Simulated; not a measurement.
**How the smallest direct gap on the k points sampled of BeS (model structure, started from the rocksalt type, Fm-3m, No. 225, 2 atoms in the cell) moves with the method**

No measured value is used here.

| level (code) | value (eV) | cell (Å³/atom) |
|---|---|---|
| LDA | 4.26 | 11.82 |
| PBE | ___ | 12.40 |
| PBE-D3(BJ) | 4.36 | 11.89 |
| HSE06 | 5.36 | 12.09 |
| G0W0@PBEsol | 5.24 ± 0.0004 | 12.09 |

Q: Complete the blanks.

A: 
- PBE, value (eV): 4.16

At these levels the smallest gap is indirect and lower: LDA 0.98, PBE 0.97, PBE-D3(BJ) 0.98, HSE06 1.75, G0W0@PBEsol 1.87 eV. Computed values are for a static lattice.  A ± on a computed value is a rough bar: the spread of its extrapolation, a floor set from checks against published values, or a statistical error. Values are at the level's own equilibrium cell; HSE06 at the PBEsol cell; G0W0@PBEsol at the PBEsol cell. Cutoffs and k meshes differ between the levels. The program's density-functional and Hartree–Fock values are scalar-relativistic unless marked +SOC, with PAW data made under PBE.

A model structure was made by putting elements into a prototype or built by hand; it is no filed structure, need not be a known phase, and can be a saddle point held by its symmetry.
